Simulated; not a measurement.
**Band offsets of ZnTe against MgSe**

Offsets in eV, ZnTe less MgSe, by the potential line-up in superlattices of n layers of MgSe and m of ZnTe; cells without a usable line-up are left out; lattices are PBE's; HSE06 edges stand on the PBE line-up; where a layer carries a field, the mean of both interfaces. Materials are held in the type named, stable or not.

All values below come from PBE (plane waves to 420 eV, PAW). Spin–orbit coupling is left out; with elements this heavy it can move edges by tenths of an eV.

```csv
type and plane,in-plane lattice,n/m,interfaces,ΔEv PBE,ΔEc PBE,ΔEv HSE06,ΔEc HSE06
(1) zinc blende (111),InP,4/5,plain,+1.62,–,–,–
(2) zinc blende (111),MgSe,4/5,plain,(withheld),–,–,–
(3) zinc blende (111),ZnTe,4/5,plain,+1.07,–,–,–
```

Q: Fill in the withheld entry.

A: 
- (2) zinc blende (111), ΔEv PBE: +1.58
